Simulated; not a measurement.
A geometry from early in the relaxation of the (000-1) surface of 4H silicon carbide, C-terminated, I on every top atom (bottom of the slab: 1 H on 1 bottom site).

```xyz
10
Lattice="3.0941 0.0000 0.0000 -1.5470 2.6796 0.0000 0.0000 0.0000 28.0000" Properties=species:S:1:pos:R:3 pbc="T T T"
Si     1.5470     0.8932     9.5527
C      0.0000     0.0000    10.1868
Si     0.0000     0.0000    12.0856
C      0.0000     1.7864    12.7127
Si     0.0000     1.7864    14.6173
C      0.0000     0.0000    15.2515
Si     0.0000     0.0000    17.1502
C      1.5470     0.8932    17.7773
H      1.5470     0.8932     8.0727
I      1.5470     0.8932    19.9273
```

Model: 10-atom slab, 11.9 Å thick at the start with caps and adatoms (thin: gaps and levels are the slab's own), 10x10x1 mesh, Fermi-Dirac 0.025 eV, dipole correction, one frame; start symmetry kept, larger cells not searched; no spin (no spin-polarised run to compare, though such a face may carry moments), no spin-orbit, no U.

Question: Which of the free atoms feel forces over three tenths of the largest in PBE, and what are they? Held atoms (counted from 1): 1, 2.

Answer: 

| atom | Fx (eV/Å) | Fy | Fz |
|---|---|---|---|
| I10 | 0.00 | 0.00 | 1.88 |
| C8 | 0.00 | 0.00 | -1.79 |
